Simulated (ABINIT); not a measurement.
```
CELL_PARAMETERS angstrom
     -1.94397     1.94397     3.21812
      1.94397    -1.94397     3.21812
      1.94397     1.94397    -3.21812
ATOMIC_POSITIONS crystal
  Ca 0.00777 0.00777 0.00000
  C  0.59789 0.59789 0.00000
  C  0.40211 0.40211 0.00000
```

Method: PBEsol, norm-conserving pseudopotentials (PseudoDojo nc-sr-04 PBEsol standard) (plane waves; ABINIT 10.0.3).

The set-up and first iterations of an ABINIT log for CaC2 (I4mm, 3 atoms in the cell):

```
 Symmetries : space group I4 m m (#107); Bravais tI (body-center tetrag.)

 -outvars: echo values of preprocessed input variables --------
            acell      7.9983312356E+00  7.9983312356E+00  7.9983312356E+00 Bohr
             ecut      4.10122471E+01 Hartree
           enunit           2
              ixc     -116133
         kptrlatt        4    0    0      0    4    0      0    0    4
          kptrlen      2.93885823E+01
            natom           3
            nband          14
            ngfft          48      48      48
             nkpt          13
            nstep          50
             nsym           8
           ntypat           2
           occopt           3
            rprim     -4.5929240440E-01  4.5929240440E-01  7.6032951710E-01
                       4.5929240440E-01 -4.5929240440E-01  7.6032951710E-01
                       4.5929240440E-01  4.5929240440E-01 -7.6032951710E-01
          spgroup         107
           tolvrs      1.00000000E-11
           tsmear      3.67493200E-02 Hartree
            typat      1  2  2
             xred      7.7690000000E-03  7.7690000000E-03  0.0000000000E+00
                       5.9789000000E-01  5.9789000000E-01  0.0000000000E+00
                       4.0211000000E-01  4.0211000000E-01  0.0000000000E+00
            znucl       20.00000    6.00000

== DATASET  1 ==================================================================

 Real(R)+Recip(G) space primitive vectors, cartesian coordinates (Bohr,Bohr^-1):
 R(1)= -3.6735728  3.6735728  6.0813673  G(1)=  0.0000000  0.1361073  0.0822184
 R(2)=  3.6735728 -3.6735728  6.0813673  G(2)=  0.1361073  0.0000000  0.0822184
 R(3)=  3.6735728  3.6735728 -6.0813673  G(3)=  0.1361073  0.1361073  0.0000000
 Unit cell volume ucvol=  3.2827554E+02 bohr^3
 Angles (23,13,12)=  1.25317086E+02  1.25317086E+02  8.10134880E+01 degrees

 getcut: wavevector=  0.0000  0.0000  0.0000  ngfft=  48  48  48
         ecut(hartree)=     41.012   => boxcut(ratio)=   2.08183

12 -116133 2 -1 1746                          pspcod,pspxc,lmax,lloc,mmax
     nproj     2     2     2

12 -116133 1 -1 1248                          pspcod,pspxc,lmax,lloc,mmax
     nproj     2     2     0

   3.80855507E+02                                ecore*ucvol(ha*bohr**3)

_setup2: Arith. and geom. avg. npw (full set) are    4118.484    4118.466
--- !BeginCycle
solver: {iscf: 7, nstep: 50, nline: 4, wfoptalg: 0, }
tolerances: {tolvrs: 1.00E-11, }
...

     iter   Etot(hartree)      deltaE(h)  residm     vres2
 ETOT  1  -50.548012171315    -5.055E+01 6.206E-02 9.630E+02
 ETOT  2  -50.637839875130    -8.983E-02 6.007E-02 3.156E+02
 ETOT  3  -50.672107718777    -3.427E-02 1.015E-02 2.996E+00
 ETOT  4  -50.672469257973    -3.615E-04 4.997E-03 5.338E-01
 ETOT  5  -50.672527358872    -5.810E-05 1.563E-03 1.537E-01
```

**Question.** Will this run converge, and how will it end?

**Answer.** The run ended unconverged after 50 iterations. It gives no final result for the task that was set. The log goes on:

```
   [... 41 lines left out ...]
 ETOT 47  -50.672566842503    -2.983E-09 6.639E-06 2.986E-09
 ETOT 48  -50.672566845246    -2.742E-09 5.018E-06 4.516E-09
 ETOT 49  -50.672566847764    -2.519E-09 5.654E-06 6.113E-09
 ETOT 50  -50.672566850080    -2.315E-09 4.233E-06 5.279E-09

 Cartesian components of stress tensor (hartree/bohr^3)
  sigma(1 1)=  9.50315556E-05  sigma(3 2)=  0.00000000E+00
  sigma(2 2)=  9.50315556E-05  sigma(3 1)=  0.00000000E+00
  sigma(3 3)= -1.28434321E-04  sigma(2 1)=  0.00000000E+00
 scprqt:  WARNING -
  nstep=   50 was not enough SCF cycles to converge;
  potential residual=  5.279E-09 exceeds tolvrs=  1.000E-11

 ----iterations are completed or convergence reached----

 reduced coordinates (array xred) for    3 atoms
       0.007769000000      0.007769000000      0.000000000000
       0.597890000000      0.597890000000      0.000000000000
       0.402110000000      0.402110000000      0.000000000000
 cartesian forces (eV/Angstrom) at end:
    1     -0.00000000000000    -0.00000000000000    -0.21340662234977
    2     -0.00000000000000     0.00000000000000     1.91470291412219
    3     -0.00000000000000    -0.00000000000000    -1.70129629177242
 frms,max,avg= 8.5674051E-01 1.9147029E+00   0.000E+00  0.000E+00  7.441E-07 e/A
 length scales=  7.998331235600  7.998331235600  7.998331235600 bohr
              =  4.232534596633  4.232534596633  4.232534596633 angstroms
   [... lines left out ...]
 Fermi (or HOMO) energy (hartree) =   0.15702   Average Vxc (hartree)=  -0.35482
 Fermi (or HOMO) energy (eV) =   4.27261   Average Vxc (eV)=  -9.65509
   [... lines left out ...]
internal            : -5.05827872015738E+01
'-kT*entropy'       : -8.97796485059608E-02
total_energy        : -5.06725668500797E+01
total_energy_eV     : -1.37887066772903E+03
band_energy         : -6.74687328983439E+00
...

-Cartesian components of stress tensor (GPa)         [Pressure= -6.0439E-01 GPa]
- sigma(1 1)=  2.79592442E+00  sigma(3 2)=  0.00000000E+00
- sigma(2 2)=  2.79592442E+00  sigma(3 1)=  0.00000000E+00
- sigma(3 3)= -3.77866755E+00  sigma(2 1)=  0.00000000E+00

 Calculation completed.
```

The starting cell comes from a database of computed structures (which also holds hypothetical and non-ambient phases and stackings), without a prior relaxation at this level. Its lattice was rescaled by up to half a per cent. One atom was moved a little off its site on purpose.

The run was DFT, PBEsol, plane waves, norm-conserving pseudopotentials (PseudoDojo nc-sr-04 PBEsol standard). Main settings of its input:

- pseudos = [Ca.upf, C.upf]
- ecut = 1116 eV
- ixc = -116133
- occopt = 3
- tsmear = 0.0367493 Ha
- ngkpt = 4 4 4
- nshiftk = 1
- shiftk = 0 0 0
- potentials = PseudoDojo nc-sr-04 PBEsol standard
- nband = 14
- kptopt = 1
- nstep = 50
